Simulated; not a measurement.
## TaCo3, pressure series

Take TaCo3 (space group R-3m, No. 166; a = 5.093 Å, c = 18.511 Å (hexagonal axes); non-magnetic) as the base.

Cell and atoms are relaxed at each pressure.

Method: PBEsol (PAW; 420 eV plane waves; without spin-orbit coupling).

```json
[
 {"case": "base", "c/a ratio": "3.635", "lattice parameter a": "5.093 Å"},
 {"case": "pressure −2 GPa", "c/a ratio": "3.634", "lattice parameter a": "5.106 Å"},
 {"case": "pressure −1 GPa", "c/a ratio": "3.634", "lattice parameter a": "5.099 Å"},
 {"case": "pressure 0.3 GPa", "c/a ratio": "3.635", "lattice parameter a": "5.091 Å"},
 {"case": "pressure 0.7 GPa", "c/a ratio": "3.635", "lattice parameter a": "5.089 Å"},
 {"case": "pressure 1.5 GPa", "c/a ratio": "3.635", "lattice parameter a": "5.084 Å"},
 {"case": "pressure 3 GPa", "c/a ratio": "3.635", "lattice parameter a": "5.075 Å"},
 {"case": "pressure 5 GPa", "c/a ratio": "3.636", "lattice parameter a": "5.063 Å"},
 {"case": "pressure 7.5 GPa", "c/a ratio": "3.636", "lattice parameter a": "5.049 Å"},
 {"case": "pressure 10 GPa", "c/a ratio": "3.636", "lattice parameter a": "5.035 Å"}
]
```

Load acts through the strain it causes; cell and atoms are relaxed under it. No phonon test of stability was made. Competing high-pressure phases were not computed. Seeded moments were not kept for the base. All final runs are without spin polarisation.
